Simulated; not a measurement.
# Short convergence ladders for a (110) slab of Sb (cut from a parent of space group no. 229; 4 atoms in the cell)

```yaml
crystal:
  lattice:
    - [3.22505, 0.00000, 0.00000]
    - [-4.30007, 3.04061, 0.00000]
    - [0.00000, 0.00000, 21.89978]
  atoms:
    - { symbol: Sb, position: [0.00000, 0.25000, 0.31964] }
    - { symbol: Sb, position: [0.00000, 0.75000, 0.43988] }
    - { symbol: Sb, position: [0.00000, 0.25000, 0.56012] }
    - { symbol: Sb, position: [0.00000, 0.75000, 0.68036] }
```

Base method: LDA (PW92), default PAW files made with PBE (plane waves).

Base settings: basis.ecutwfc = 420 eV; kpoints.mp_grid.grid = 10 10 1; hamiltonian.xc = lda; hamiltonian.pseudopotentials = {kind: paw} (the program's default PAW files); scf.occupations.method = gaussian; scf.occupations.width = 0.1 eV.

The count of work is k-points × plane waves × bands × iterations; it is no time. 

**The vacuum**

The mesh stays at the base's, so the ladder's end is converged at best in this setting alone.

Only quantities that move along the ladder and can be compared are tabulated.

```csv
vacuum between outermost atoms (Å),free energy less the last step's (meV/atom),largest difference of a force vector from the last step's (eV/Å),count of work / last
3.0,-145.71,0.805,0.25
4.0,-36.40,0.336,0.28
5.0,-2.27,0.166,0.29
6.0,3.61,0.041,0.37
7.0,1.94,0.010,0.39
8.0,0.68,0.004,0.42
10.0,0.06,0.000,0.47
12.0,0.00,0.000,0.52
14.0,0.01,0.000,0.57
17.0,0.00,0.000,0.66
20.0,0.00,0.000,0.74
25.0,-0.02,0.000,0.86
30.0,0.00,0.000,1.0
```

Smallest vacuum between outermost atoms (Å) that holds the free energy within 5 meV/atom of the last step, with all finer ones: 5.0, at 0.29 of the last step's count of work; the step before is off by 36 meV/atom.

Smallest vacuum between outermost atoms (Å) that holds the forces within 0.005 eV/Å of the last step, with all finer ones: 8.0, at 0.42 of the last step's count of work; the step before is off by 0.010 eV/Å.

**The depth of the slab**

On a (110) slab of Sb (cut from a parent of space group no. 229; 1 atoms in the cell), and deeper slabs.

Surface energy = (E_slab − N e_bulk)/2A, with e_bulk from the bulk crystal on its finest mesh (413 k-points); errors per atom of slab and bulk, whose meshes differ, grow with N.

The mesh stays at the base's, so the ladder's end is converged at best in this setting alone.

Only quantities that move along the ladder and can be compared are tabulated.

| atoms | unrelaxed surface energy (J/m²) | count of work / last |
|---|---|---|
| 1 | 0.724 | 0.032 |
| 2 | 0.512 | 0.070 |
| 3 | 0.543 | 0.11 |
| 4 | 0.547 | 0.20 |
| 5 | 0.514 | 0.24 |
| 6 | 0.561 | 0.37 |
| 7 | 0.513 | 0.41 |
| 9 | 0.549 | 0.62 |
| 11 | 0.554 | 1.0 |

Smallest size that holds the unrelaxed surface energy within 0.1 J/m² of the last step, with all finer ones: 2, at 0.070 of the last step's count of work; the step before is off by 0.17 J/m².

On the base run: the starting cell comes from a database of computed structures and is body-centred cubic Sb, a high-pressure phase (antimony is rhombohedral at ambient pressure, so these surface energies aren't those of ordinary antimony), without a prior relaxation at this level. The slab is cut from that crystal, and its faces are unrelaxed. Its lattice was rescaled by up to half a per cent.

Left out of this page: 1 run of the series outside the window shown, repeating another row's setting, or not comparable.

Keys are those of the program.
